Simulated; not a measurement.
Results of PBEsol (plane waves, PAW) for LaOF (P4/nmm, No. 129, 6 atoms in the cell; start mp-7100).

Run with plane-wave cutoff 520 eV, 8×8×6 k mesh (along the axes of the cell as run), Fermi–Dirac smearing 0.01 eV, scalar-relativistic PAW data made under PBE.

Cell (relaxed at this level):

```yaml
crystal:
  lattice:
    - [4.04015, 0.00000, 0.00000]
    - [0.00000, 4.04015, 0.00000]
    - [0.00000, 0.00000, 5.77800]
  atoms:
    - { symbol: La, position: [0.50000, 0.00000, 0.71610] }
    - { symbol: La, position: [0.00000, 0.50000, 0.28390] }
    - { symbol: O, position: [0.00000, 0.00000, 0.50000] }
    - { symbol: O, position: [0.50000, 0.50000, 0.50000] }
    - { symbol: F, position: [0.50000, 0.50000, 0.00000] }
    - { symbol: F, position: [0.00000, 0.00000, 0.00000] }
```

Question: Give the computed band gap, smallest direct gap on the k points sampled and direct gap at Γ.

Answer: 
band gap: 4.61 eV
smallest direct gap on the k points sampled: 4.70 eV
direct gap at Γ: 5.30 eV

Spin–orbit coupling is not included.

Computed values are for the static lattice.

A start named mp-… is a Materials Project structure, which need not be a measured phase.
